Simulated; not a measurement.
Where the default PAW files enter, the runs use the earlier of the program's two default sets.

Consider the following.

```xyz
3
Lattice="3.5583 0.0000 0.0000 -1.7791 3.0816 0.0000 1.7791 1.0272 2.9053" Properties=species:S:1:pos:R:3 pbc="T T T"
Hf     0.0000     0.0000     0.0000
O      1.7791     1.0272     0.7263
O      1.7791     3.0816     2.1790
```

Space group of this cell: Fm-3m, fluorite. The cell is taken as given; by r2SCAN its mean pressure is 4.5 GPa.

Calculation: r2SCAN (plane waves, PAW).

The current runs along the normal of the first two printed vectors; no spin-orbit coupling. Scaled by the factor s: all lengths (ions clamped). Meshes 12×12×12 and 12×12 across the current in all rows.

| s | mean pressure (GPa) | slowest mid-gap decay constant κ (1/Å) |
|---|---|---|
| 0.98 | 24.3 | ? |
| 1.00 | 4.5 | 0.435 |
| 1.02 | -10.8 | 0.416 |

Problem. Take the slope of the slowest mid-gap decay constant κ against ln s from the two given rows, extrapolate to s = 0.98, and say what the run there gives.

Solution. Slope = (0.416 − 0.435) / ln 1.02 = -0.959 1/Å. The line gives 0.435 + (-0.959) × ln 0.98 = 0.454 1/Å. The run gives 0.454 1/Å, as the line does.
